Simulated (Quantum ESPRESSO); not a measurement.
Input and output of a self-consistent single point for a (001) slab of PbSe (cut from a parent of space group no. 225; 4 atoms in the cell) (Quantum ESPRESSO).

Method of the run: PBE, GBRV 1.5 ultrasoft (PBE) pseudopotentials (plane waves; Quantum ESPRESSO).

```
PbSe
1.0
    4.37109     0.00000     0.00000
   -4.37109     4.37109     0.00000
    0.00000     0.00000    17.09080
Pb Se
2 2
Direct
  0.00163   0.99275   0.59247
  0.00929   0.50709   0.40624
  0.00468   0.50552   0.59305
  0.98439   0.99464   0.40824
```

Reference input (self-consistent single point, DFT, PBE, plane waves, GBRV 1.5 ultrasoft (PBE) pseudopotentials): ecutwfc = 40 Ry; ecutrho = 200 Ry; occupations = smearing; smearing = fermi-dirac; degauss = 0.0073499 Ry; mixing_mode = local-TF; potentials = {Pb: pb_pbe_v1.uspp.F.UPF, Se: se_pbe_v1.uspp.F.UPF}; K_POINTS = automatic 6 4 1 0 0 0; conv_thr = 1e-09 Ry; mixing_beta = 0.3. This run's input differs from it in these lines:

```diff
@@ -33,3 +33,3 @@
 K_POINTS automatic
-6 4 1  0 0 0
+5 4 1  0 0 0
 CELL_PARAMETERS alat
```

Output, abridged:

```
     Self-consistent Calculation

     iteration #  1     ecut=    40.00 Ry     beta= 0.30

     Threshold (ethr) on eigenvalues was too large:
     Diagonalizing with lowered threshold

     negative rho (up, down):  3.155E-02 0.000E+00

     total energy              =    -415.67905529 Ry
     estimated scf accuracy    <       0.26890583 Ry

     iteration #  2     ecut=    40.00 Ry     beta= 0.30

     negative rho (up, down):  2.762E-02 0.000E+00

     total energy              =    -415.61628306 Ry
     estimated scf accuracy    <       0.15732315 Ry

     iteration #  3     ecut=    40.00 Ry     beta= 0.30

     negative rho (up, down):  2.931E-02 0.000E+00

     total energy              =    -415.64186987 Ry
     estimated scf accuracy    <       0.01147941 Ry

   [... 13 blocks of this kind left out ...]

     iteration # 17     ecut=    40.00 Ry     beta= 0.30

     negative rho (up, down):  3.362E-02 0.000E+00

     total energy              =    -415.64127368 Ry
     estimated scf accuracy    <          4.2E-09 Ry

     iteration # 18     ecut=    40.00 Ry     beta= 0.30

     negative rho (up, down):  3.363E-02 0.000E+00
     End of self-consistent calculation

     the Fermi energy is     0.5372 ev

!    total energy              =    -415.64127368 Ry
     estimated scf accuracy    <          8.9E-10 Ry
     smearing contrib. (-TS)   =      -0.00005718 Ry
     internal energy E=F+TS    =    -415.64121650 Ry

     convergence has been achieved in  18 iterations

     negative rho (up, down):  3.363E-02 0.000E+00

     Forces acting on atoms (cartesian axes, Ry/au):

     atom    1 type  1   force =    -0.00015965    0.00011397   -0.02670133
     atom    2 type  1   force =     0.00052594   -0.00009203    0.02985319
     atom    3 type  2   force =    -0.00130490   -0.00090115   -0.02162823
     atom    4 type  2   force =     0.00093861    0.00087921    0.01847637

     Total force =     0.049171     Total SCF correction =     0.000147

     negative rho (up, down):  3.363E-02 0.000E+00
          total   stress  (Ry/bohr**3)                   (kbar)     P=       -8.41
  -0.00001965   0.00000036  -0.00000398           -2.89        0.05       -0.59
   0.00000036  -0.00001949  -0.00000215            0.05       -2.87       -0.32
  -0.00000398  -0.00000215  -0.00013236           -0.59       -0.32      -19.47

   JOB DONE.
```

The run converged in 18 iterations. Against the reference run the free energy drops by 5.6 meV/atom, the largest force moves little (0.772 to 0.768 eV/Å) and the gap on the mesh moves little (1.230 to 1.232 eV).

The starting cell comes from a database of computed structures (which also holds hypothetical and non-ambient phases and stackings), without a prior relaxation at this level. The slab is cut from that crystal, and its faces are unrelaxed. Its atoms were displaced at random. Spin-orbit coupling is off. Spin polarisation is off, though cut faces can carry moments; a gap of a slab can lie between surface states.

Cost on one core of a shared machine: roughly 10 min.
